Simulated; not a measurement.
# (Si,Sn): Sn₇Si

A 16-atom cell of (Si,Sn) started in the diamond structure, site fractions Si 0.125, Sn 0.875, short-range order -0.14 in the first shell of the mixed sites (0 is random, a negative value favours unlike neighbours), space group Amm2 at the end, an ordered arrangement that its symmetry holds.

The mixing enthalpy is taken against the end members in the diamond type, relaxed in the same cell and mesh.

Calculation: PBE (plane waves to 420 eV, PAW). Scalar-relativistic, without spin–orbit coupling. Its k-point mesh 4×4×4, Fermi–Dirac width 0.01 eV.

- volume per atom: 34.48 Å³
- Sn–Sn bonds: 2.858 Å on average, from 2.824 to 2.900 (24)
- Si–Sn bonds: 2.708 Å on average, from 2.682 to 2.734 (8)
- mixing enthalpy per site of the mixed sublattice: 67 meV
- departure of the mean lattice parameter from Vegard's line: under 0.15 %, inside the noise of the relaxations
- PBE gap over the mesh and listed points off it: closed or nearly so

```xyz
16
Lattice="0.0000 6.5008 6.5008 6.5317 0.0027 6.4981 6.5317 6.4981 0.0027" Properties=species:S:1:pos:R:3 pbc="T T T"
Sn    -0.0023    -0.0076    -0.0076
Sn     3.2799     3.2491     0.0013
Sn     3.2799     0.0013     3.2491
Sn     6.5294     3.2428     3.2428
Sn    -0.0023     3.2580     3.2580
Si     3.2641     6.4995     3.2518
Si     3.2641     3.2518     6.4995
Sn     6.5294     6.5084     6.5084
Sn     1.6237     1.6252     1.6252
Sn     4.8257     4.9573     1.7096
Sn     4.8257     1.7096     4.9573
Sn     8.1554     4.8756     4.8756
Sn     1.7804     4.8756     4.8756
Sn     4.8257     8.0417     4.7940
Sn     4.8257     4.7940     8.0417
Sn     8.3121     8.1260     8.1260
```
